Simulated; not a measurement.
A periodic model of amorphous Si28O56 on silicon (001): the first 64 atoms (Si64) started as the crystal, and the film has two interfaces. The film was packed at random, melted and quenched by ab initio MD while the crystal's atoms were held, annealed with the faces free, and all was then relaxed with DFT. The hot cell started wider than the set density and was brought back towards it in steps. It is a model cell: composition and starting density were chosen by hand. No dispersion term was used. The lateral cell is the crystal's; c was relaxed. The relaxation (PBE, scalar-relativistic without spin-orbit coupling (plane waves to 420 eV, PAW)) ran on the zone centre alone; on a 2×2×1 Γ-centred mesh force components of up to 0.11 eV/Å and stress components of up to 1.0 GPa stay. A PBE run seeded with moments lost them. It is one small, fast-quenched sample.

```
CELL_PARAMETERS angstrom
     10.94000     0.00000     0.00000
      0.00000    10.94000     0.00000
      0.00000     0.00000    22.81288
ATOMIC_POSITIONS crystal
  Si 0.12788 0.15750 0.00577
  Si 0.32549 0.35755 0.99329
  Si 0.08509 0.61396 0.00807
  Si 0.34563 0.83027 0.99688
  Si 0.65288 0.11433 0.02043
  Si 0.90466 0.40444 0.03680
  Si 0.60098 0.59766 0.00660
  Si 0.86430 0.85332 0.01603
  Si 0.00761 0.24473 0.08057
  Si 0.24463 0.98711 0.05405
  Si 0.98770 0.73788 0.07681
  Si 0.24933 0.50453 0.06076
  Si 0.49062 0.20300 0.06993
  Si 0.77337 0.99353 0.07739
  Si 0.49264 0.74804 0.06377
  Si 0.73566 0.50205 0.07406
  Si 0.13544 0.38252 0.13140
  Si 0.35749 0.09553 0.12816
  Si 0.12536 0.86937 0.12314
  Si 0.37901 0.61942 0.12637
  Si 0.63397 0.38639 0.14412
  Si 0.88369 0.11905 0.13905
  Si 0.62928 0.86685 0.12769
  Si 0.86854 0.61775 0.13730
  Si 0.01093 0.98610 0.19091
  Si 0.25669 0.24340 0.18830
  Si 0.00228 0.49509 0.19362
  Si 0.24835 0.74107 0.18485
  Si 0.49987 0.98989 0.18833
  Si 0.75108 0.24157 0.19496
  Si 0.50235 0.51097 0.19775
  Si 0.74650 0.74844 0.19511
  Si 0.13168 0.11408 0.24779
  Si 0.38059 0.36925 0.25024
  Si 0.12974 0.62121 0.25279
  Si 0.37452 0.86284 0.24515
  Si 0.62172 0.11764 0.25304
  Si 0.87518 0.36968 0.25089
  Si 0.62283 0.63254 0.25935
  Si 0.88478 0.86492 0.25308
  Si 0.99825 0.23395 0.30292
  Si 0.25481 0.98413 0.30691
  Si 0.00927 0.74161 0.31750
  Si 0.25355 0.48808 0.31180
  Si 0.50197 0.24945 0.31466
  Si 0.75312 0.99002 0.31033
  Si 0.48666 0.75412 0.31516
  Si 0.75415 0.49892 0.31177
  Si 0.12615 0.34683 0.36290
  Si 0.37320 0.10998 0.36668
  Si 0.13713 0.87048 0.37736
  Si 0.37050 0.61807 0.37562
  Si 0.62276 0.38480 0.37500
  Si 0.87750 0.11895 0.36789
  Si 0.63322 0.86216 0.37144
  Si 0.88154 0.61328 0.37495
  Si 0.04104 0.03725 0.42478
  Si 0.21564 0.19465 0.42415
  Si 0.98142 0.44088 0.42298
  Si 0.24426 0.73045 0.44475
  Si 0.53936 0.03090 0.41771
  Si 0.76061 0.26002 0.42479
  Si 0.56222 0.57712 0.42444
  Si 0.73241 0.71516 0.43107
  Si 0.89921 0.00091 0.84754
  Si 0.17210 0.33930 0.80776
  Si 0.52407 0.48522 0.92150
  Si 0.39226 0.53506 0.80345
  Si 0.50951 0.91429 0.94078
  Si 0.78708 0.53962 0.68590
  Si 0.01962 0.53440 0.74577
  Si 0.29141 0.16868 0.71037
  Si 0.95497 0.78501 0.92858
  Si 0.50026 0.56585 0.70674
  Si 0.60947 0.16355 0.48814
  Si 0.19041 0.75446 0.78897
  Si 0.43847 0.68727 0.53614
  Si 0.61637 0.04535 0.84235
  Si 0.72407 0.73619 0.96125
  Si 0.37329 0.51110 0.58440
  Si 0.83285 0.80954 0.63571
  Si 0.11434 0.54254 0.52845
  Si 0.98490 0.18191 0.88787
  Si 0.90230 0.02652 0.70865
  Si 0.54841 0.82390 0.64585
  Si 0.43305 0.28756 0.50024
  Si 0.08374 0.16032 0.62857
  Si 0.46786 0.04767 0.72425
  Si 0.94338 0.98667 0.55275
  Si 0.72364 0.13171 0.61790
  Si 0.98447 0.43127 0.62545
  Si 0.71894 0.26896 0.91016
  O  0.07311 0.69267 0.94414
  O  0.77808 0.09460 0.68440
  O  0.06300 0.43621 0.79467
  O  0.08269 0.44566 0.47720
  O  0.61204 0.80676 0.92665
  O  0.86936 0.54344 0.74610
  O  0.74967 0.97919 0.85467
  O  0.96911 0.97977 0.48313
  O  0.20877 0.25543 0.75141
  O  0.90558 0.88424 0.68690
  O  0.83429 0.69587 0.91380
  O  0.52932 0.60159 0.49591
  O  0.43555 0.38680 0.55316
  O  0.86967 0.35367 0.45028
  O  0.69176 0.85664 0.63406
  O  0.82117 0.66471 0.64935
  O  0.51616 0.71481 0.69274
  O  0.41221 0.50647 0.65433
  O  0.03098 0.12704 0.95192
  O  0.44190 0.19139 0.70115
  O  0.64678 0.39948 0.91152
  O  0.06672 0.05344 0.57905
  O  0.58119 0.02027 0.97781
  O  0.02928 0.29320 0.60719
  O  0.57544 0.04100 0.77312
  O  0.64325 0.51609 0.70036
  O  0.30580 0.65740 0.80117
  O  0.97343 0.87891 0.87266
  O  0.86607 0.27901 0.89313
  O  0.82797 0.07490 0.57124
  O  0.08203 0.66659 0.75856
  O  0.22839 0.17032 0.64522
  O  0.63983 0.18675 0.86379
  O  0.06298 0.48135 0.68167
  O  0.99257 0.49004 0.99640
  O  0.83907 0.42743 0.64439
  O  0.49654 0.78842 0.58100
  O  0.31958 0.03303 0.74185
  O  0.30077 0.41648 0.81881
  O  0.51741 0.32710 0.10781
  O  0.35276 0.77329 0.49227
  O  0.22695 0.49770 0.57056
  O  0.72262 0.21581 0.97766
  O  0.14221 0.66967 0.49212
  O  0.20536 0.27383 0.97719
  O  0.90819 0.84769 0.57572
  O  0.91967 0.01953 0.77811
  O  0.99780 0.53423 0.57319
  O  0.42655 0.25418 0.01003
  O  0.01569 0.11139 0.68729
  O  0.29146 0.24976 0.48474
  O  0.50017 0.98113 0.87531
  O  0.39043 0.42221 0.93636
  O  0.10587 0.24923 0.85689
  O  0.49332 0.95135 0.67118
  O  0.49479 0.54724 0.85664
```

Neighbours within Si-Si 2.60 Å, Si-O 1.90 Å, O-O 1.58 Å count as bonded. Two cations that share two anions don't count as bonded, nor two that share one unless they lie closer than Si-Si 2.38 Å. Bonds from atoms of the crystal to atoms of the film: 21 Si-O, 7 Si-Si.

At PBE the highest filled and lowest empty level of the cell lie 0.33 eV apart on a 2×2×1 Γ-centred mesh and 0.42 eV at the zone centre alone. Single points at the zone centre follow on the same geometry (r2SCAN at 500 eV; exact exchange cut at the cell's faces). Shares are charges in the atoms' smoothed Voronoi cells, summed over 1 Å slices within the crystal's planes.

Q: What gap do r2SCAN and HSE06 give at the zone centre, and where do the two edge levels lie?

A: 
```csv
functional,gap at the zone centre (eV),share of the highest filled level in the crystal's slices,share of the lowest empty level there
PBE,0.42,0.92,0.81
r2SCAN,0.47,0.92,0.79
HSE06,0.78,0.93,0.80
```
At HSE06 the highest filled level lies in the crystal and the lowest empty one in the crystal. With both there, this is a gap of the thin crystal layer with its faces, not of the bulk crystal.
